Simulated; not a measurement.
**SnTe: isotropic strain −2.89 %**

Start from SnTe in the rock salt structure (space group Fm-3m, No. 225; a = 6.3702 Å).

The change: the cell is scaled by 0.9711 in all directions; the atoms relax in the strained cell.

Method: r2SCAN (plane waves to 500 eV, PAW, scalar-relativistic without spin-orbit coupling). Settings: 9×9×9 k-points, 0.05 eV Fermi–Dirac smearing.

| quantity | base | changed | shift |
|---|---|---|---|
| volume per atom | 32.31 Å³ | 29.59 Å³ | -2.72 Å³ |
| space group | Fm-3m (No. 225) | Fm-3m (No. 225) | – |
| shortest interatomic distance | 3.185 Å | 3.093 Å | -0.092 Å |
| energy relative to the base (free energy F) | 0 meV/atom | +37 meV/atom | +37 meV/atom |
| pressure | 0.00 GPa | 4.70 GPa | +4.70 GPa |
| band gap (changed cell: only an upper bound from the sampled k-points, since the valence band rises away from L; the gap may be closed) | 0.13 eV | below 0.07 eV | narrows or closes |

Final structure:

```xyz
2
Lattice="0.0000 3.0931 3.0931 3.0931 0.0000 3.0931 3.0931 3.0931 0.0000" Properties=species:S:1:pos:R:3 pbc="T T T"
Te     0.0000     0.0000     0.0000
Sn     3.0931     3.0931     3.0931
```

With Te present, leaving out spin-orbit coupling can change the band edges. Stability against distortions was not tested. The zero or small gap of SnTe can change with the level of theory.

The program is a quantum-chemistry and plane-wave code.
